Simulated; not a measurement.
Level of theory: PBE (plane waves to 420 eV, PAW).

Plane-averaged electrostatic potential energy along the normal, in eV from the Fermi level, for Y on the 1x1 (100) surface of rock-salt TaC (cut with top plane C + Ta), one in a 2x2 cell, started at the site 'bridge C-Ta (span 2.2 Å)':

(z (Å), V (eV)): (5.20, 3.61); (5.49, 3.61); (5.78, 3.60); (6.07, 3.60); (6.36, 3.60); (6.64, 3.59); (6.93, 3.56); (7.22, 3.52); (7.51, 3.42); (7.80, 3.21); (8.09, 2.76); (8.38, 1.79); (8.67, -0.32); (8.96, -5.11); (9.24, -13.60); (9.53, -21.44); (9.82, -21.94); (10.11, -15.46); (10.40, -8.46); (10.69, -4.18); (10.98, -4.00); (11.27, -8.98); (11.56, -17.82); (11.84, -23.67); (12.13, -20.74); (12.42, -12.61); (12.71, -6.42); (13.00, -3.91); (13.29, -6.06); (13.58, -12.04); (13.87, -20.30); (14.16, -23.68); (14.44, -18.22); (14.73, -9.36); (15.02, -4.10); (15.31, -3.81); (15.60, -7.83); (15.89, -14.93); (16.18, -21.88); (16.47, -21.87); (16.76, -14.16); (17.04, -5.55); (17.33, -0.72); (17.62, 0.96); (17.91, 0.69); (18.20, -0.47); (18.49, -1.38); (18.78, -1.57); (19.07, -0.96); (19.36, 0.21); (19.64, 1.21); (19.93, 1.69); (20.22, 1.97); (20.51, 2.14); (20.80, 2.25); (21.09, 2.32); (21.38, 2.37); (21.67, 2.40); (21.96, 2.41); (22.24, 2.42); (22.53, 2.43); (22.82, 2.43); (23.11, 2.44)

Slab: 33 atoms, 6.8 Å thick at the start under the adsorbate (thin: gaps and levels are the slab's own); k 5x5x1, smearing 0.1 eV, dipole-corrected; 16 atoms held, the rest relaxed; symmetry of the start imposed; no spin, no spin-orbit, no U, no dispersion correction. At the end it is bonded to C + 5 Ta. In PBE it is, or lies within 0.03 eV of, the lowest of the starts that converged.

Problem. The surface cell has an area of 40.06 Å². What dipole along the normal does the step between the two vacuum levels imply?

Solution. the top vacuum level lies 1.17 eV below the bottom one; p = −ε₀ A ΔV (ε₀ = 0.005526 e/(V·Å)) gives 0.26 e·Å a cell.
